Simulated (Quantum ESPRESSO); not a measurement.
## σyy against uniaxial strain in fcc Ir (space group 225): C12 (Quantum ESPRESSO, PBE)

```
CELL_PARAMETERS angstrom
      0.00000     1.93552     1.93552
      1.90648     0.00000     1.93552
      1.90648     1.93552     0.00000
ATOMIC_POSITIONS crystal
  Ir 0.00000 0.00000 0.00000
```

Method of the run: PBE, PSlibrary PAW (PBE) pseudopotentials (plane waves; Quantum ESPRESSO). Settings: ecutwfc = 46 Ry; ecutrho = 460 Ry; occupations = smearing; smearing = fd; degauss = 0.0036749 Ry; potentials = {Ir: Ir.pbe-n-kjpaw_psl.1.0.0.UPF}; K_POINTS = automatic 38 38 38 0 0 0; conv_thr = 1e-10 Ry. The cell above is the first row's. The rows stretch one cube axis (x) by the strain ε and hold the other two. Stress is positive in tension. In all rows the k mesh is held.

```
ε (%)  σyy (GPa)
-----  ---------
-1.5           ?
-1.0       -2.04
-0.5       -0.81
0.0         0.37
0.5         1.51
1.0         2.59
1.5         3.64
2.0         4.64
```

Question: Using a parabola, estimate the missing σyy at ε = -1.5 from the other rows, showing the fit.

Answer: Least squares gives σyy = 0.370 + 2.3171·ε - 0.0914·ε². Residuals (row less fit): -0.002, 0.001, 0.000, 0.004, -0.006, 0.000, 0.001; standard error 0.004 (degrees of freedom: 4). The slope at ε = 0, 2.3171 GPa per cent, gives C12 ≈ 100 × 2.3171 = 232 GPa, for the static lattice. At the withheld row, σyy = 0.370 + 2.3171 × (-1.5) - 0.0914 × (-1.5)² = -3.311 GPa. The calculation gives -3.33 GPa, 0.019 GPa below the prediction (0.2 % of the range of σyy in the table). The row lies outside the fitted rows, so this is an extrapolation. From the scatter of the fitted rows alone, a prediction at this place has a standard error of 0.007 GPa, so the miss is 2.7 times that.

Carrying the step between the two nearest rows on in a straight line would have given -3.27, off by 0.06; series whose last step already gives the withheld value aren't shown. The reference cell has the volume at which an earlier scan in this program and functional put its minimum by a fit. The unstrained cell stands at a pressure of -0.37 GPa, and the constants belong to that pressure. Spin polarisation is off. Spin-orbit coupling is off. Without a gap such slopes are sensitive to mesh and smearing. Cutoffs and mesh are single choices, not tested for convergence of this quantity. Series with a scatter that would blur these digits, or in which a gap closes, are not shown. Strain series were run only where this level's volume lies within 10 % of a first guess from the measured size.
